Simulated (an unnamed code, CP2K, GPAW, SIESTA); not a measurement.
Code comparison for CsCaH3 (Pm-3m, 5 atoms in the cell)

Band-structure calculation.

```xyz
5
Lattice="4.6212 0.0000 0.0000 0.0000 4.6212 0.0000 0.0000 0.0000 4.6212" Properties=species:S:1:pos:R:3 pbc="T T T"
Cs     0.0000     0.0000     0.0000
Ca     2.3106     2.3106     2.3106
H      2.3106     0.0000     2.3106
H      0.0000     2.3106     2.3106
H      2.3106     2.3106     0.0000
```

Shared settings, as the unnamed code writes them: kpoints.mp_grid.grid = 6 6 6; scf.occupations.method = fermi_dirac; scf.occupations.width = 0.0007 Ry. Potentials and cutoffs stand in the table.

| code | model | gap along the path (eV) | smallest direct gap (eV) | cutoff |
|---|---|---|---|---|
| unnamed code | PBEsol, default PAW files made with PBE | 2.95 | 2.95 | 30.9 Ry |
| SIESTA | GGA PBEsol, numerical atomic orbitals DZP, PseudoDojo PBEsol standard norm-conserving potentials (rewritten from UPF to PSML) | 4.39 | 4.70 | grid 400 Ry |
| GPAW | PBEsol, GPAW PAW datasets PBEsol (made by gpaw-setup) | 2.96 | 2.96 | 800 eV |
| CP2K | PBEsol, GPW, DZVP-MOLOPT-SR-GTH basis, GTH-PBE potentials (GTH_POTENTIALS) | 2.81 | 2.81 | grid 500 Ry |

The spread over the programs that give each value: gap along the path within 1.58 eV; smallest direct gap within 1.89 eV.

SIESTA and CP2K use small atom-centred bases, whose incompleteness enters pressures, forces and empty levels differently from a plane-wave cutoff.

In the gap along the path, SIESTA stands apart from the plane-wave programs. Its DZP basis here has no d functions on Cs and Ca and is too small for the empty levels, so its wide gap is a basis artefact and not a PBEsol result to rely on.

The starting cell comes from a database of computed structures (which also holds hypothetical and non-ambient phases and stackings), without a prior relaxation at this level.

Left out of this page: Quantum ESPRESSO and FLEUR (not drawn, or without a comparable value); ABINIT (with a known weakness of the program).

Keys are those of the unnamed code.
